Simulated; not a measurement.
## PbSe: energy against strain

PbSe (rock salt, Fm-3m, 30.048 Å³/atom at rest) under an equal strain ε in the (001) plane with the normal axis free, as in a coherent film. PBE in a plane-wave DFT program (PAW, default set), 420 eV, 9×9×9 Γ-centred mesh, Fermi-Dirac smearing 0.05 eV; ions are relaxed within the symmetry of each cell.

Here s stands for strain and y for E less E0.

| strain (%) | E less E0 (meV/atom) |
|---|---|
| -3.00 | ? |
| -1.50 | 5.55 |
| -1.00 | 2.41 |
| -0.50 | 0.59 |
| 0.00 | 0.00 |
| 0.50 | 0.59 |
| 1.00 | 2.28 |
| 1.50 | 5.00 |

### Question
Fit y against s with a parabola, and predict the withheld value at s = -3.00.

### Answer
Least squares gives y = 0.002 - 0.1364·s + 2.3433·s². Residuals (row less fit): 0.071, -0.072, -0.066, -0.002, 0.070, 0.071, -0.070; standard error 0.086 (degrees of freedom: 4). Twice the quadratic coefficient over the volume, 2 × 2.3433 meV × 10⁴ × 0.1602 / 30.048 Å³, is twice the biaxial elastic modulus of this plane = 250 ± 4 GPa. At the withheld row, y = 0.002 - 0.1364 × (-3.0) + 2.3433 × (-3.0)² = 21.501 meV/atom. The calculation gives 23.70 meV/atom, 2.199 meV/atom above the prediction (9.3 % of the range of y in the table). The row lies outside the fitted rows, so this is an extrapolation. From the scatter of the fitted rows alone, a prediction at this place has a standard error of 0.328 meV/atom, so the miss is 6.7 times that.

One order more, fitted to all 13 runs of the series, follows each within 0.02, so the miss is the next term of a smooth law. Rows are the converged runs of the series near zero and its far end; series whose fitted rows scatter by over a few per cent of the range, as at a crossing or softening among them, aren't shown in this form. Most that stay on the fit to the last digits aren't either.
